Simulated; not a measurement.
Take SnTe in the rock salt structure (space group Fm-3m, No. 225; a = 6.409 Å) as the base. Axes: x, y, z lie along the cube axes.

Calculations: PBE (PAW; 420 eV plane waves; scalar-relativistic without spin-orbit coupling).

Strains are applied to the cell and any free atomic positions relax; under biaxial strain the out-of-plane vector relaxes too.

One change was made to it. Results:

The pressure (mean of the normal stresses, compression positive) hardly moves (0.0 GPa against -0.1 GPa); the band gap goes from 0.05 eV to zero; the volume per atom goes up by 0.09 Å³, from 32.91 Å³ to 33.00 Å³; the energy stays essentially unchanged.

Which change produced these results?
A. biaxial strain +3.11 %, plane normal [001], relaxed out of plane
B. biaxial strain +0.19 %, plane normal [110], relaxed out of plane
C. biaxial strain −4.05 %, plane normal [110], relaxed out of plane

B, biaxial strain +0.19 %, plane normal [110], relaxed out of plane. For comparison, the band gap in the other runs: biaxial strain −4.05 %, plane normal [110], relaxed out of plane gives zero; biaxial strain +3.11 %, plane normal [001], relaxed out of plane gives 0.16 eV.

A biaxial case was relaxed in a doubled cell and then solved in the primitive one. Spin-orbit coupling, missing from the scalar runs, can matter with Te. No phonon test of stability was made. The final runs are not spin-polarised. Gaps under 0.05 eV, about the width of the smearing, are given as zero. The zero or small gap of SnTe can change with the level of theory.
